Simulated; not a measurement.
Model: beta-cristobalite SiO2(111) with single silanols, 2x2 cell, lowest Si atoms H-capped and held; cell 10.3 x 10.3 Å at 60°; in-plane lattice constant set by hand; about 7 Å thick over the host's atoms, 24 atoms held. Calculation: PBE-D3(BJ) (plane waves to 420 eV, PAW). Sampling: 1x1x1 k points. The slab states were run without spin polarisation. Slab thickness, cell and mesh are as stated and are not converged limits. All energies are electronic energies at 0 K, without vibrations. Each state was relaxed from one prepared geometry.

One HF a cell is brought to beta-cristobalite SiO2(111) with single silanols. Relaxed result near the molecule:

```
atom    x (Å)  y (Å)  z (Å)
------  -----  -----  -----
Si(5)   4.798  6.040  6.611
Si(12)  7.417  4.543  7.631
O(27)   3.335  5.606  7.146
O(29)   5.893  5.226  7.570
O(50)   7.742  4.197  9.188
H(51)   6.999  4.108  9.808
O(52)   2.377  4.152  9.218
H(53)   3.244  4.328  9.632
F(b0)   5.006  4.750  9.932
H(b1)   5.278  5.026  9.040
```

Q: What is the adsorption energy against the free HF and the slab before, and how much of it is dispersion?

A: -0.49 eV (negative: bound); the D3 term gives -0.11 eV of it. Its closest contacts to the rest of the cell: H(b1)...O(29) 1.61 Å, F(b0)...H(53) 1.84 Å, H(b1)...H(51) 2.10 Å.

The cristobalite slab is an idealised model of a hydroxylated silica surface, not a relaxed bulk phase. This adsorbed start lies 0.19 eV over the lowest one found with the same atoms.
